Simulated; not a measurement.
CH3 on the 1x1 (111) surface of fcc Al, one in a 2x2 cell, energies for each (28.3 Å²). Energies are against CH4(g) − ½ H2(g), without zero-point or thermal terms; each row is named by its start.

All values below come from PBE (plane waves to 420 eV, PAW).

Model: 16-atom Al slab plus CH3, 7.0 Å thick at the start under the adsorbate (thin: gaps and levels are the slab's own), 6x6x1 mesh, Fermi-Dirac 0.1 eV, dipole correction, 8 atoms held, the rest relaxed; each run with such symmetry as its start has, which keeps CH3 from sliding out of the hollows; spin-polarised, no spin-orbit, no U, no dispersion correction.

A negative adsorption energy means that the adsorbate is more stable on the surface than in its reference. Starts that drift may end in the same place. Heights count from the host atoms within 0.3 Å of the top one.

| starting site | E_ads (eV) | height (Å) | nearest host atom (Å) | bonded to | Δ work function (eV) | lateral drift (Å) | moment (μB) |
|---|---|---|---|---|---|---|---|
| top Al | 0.64 | 2.01 | Al 2.01 | Al | 0.26 | 0.0 | 0.0 |
| hollow Al-Al-Al over Al at depth 2.3 Å | 1.59 | 2.01 | Al 2.55 | three Al, at long distance | -0.52 | 0.0 | 0.0 |
| hollow Al-Al-Al over Al at depth 4.6 Å | 1.53 | 1.89 | Al 2.51 | three Al, at long distance | -0.76 | 0.0 | 0.0 |
| bridge Al-Al (span 2.9 Å) | 0.64 | 2.01 | Al 2.01 | Al | 0.26 | 1.4 | 0.0 |
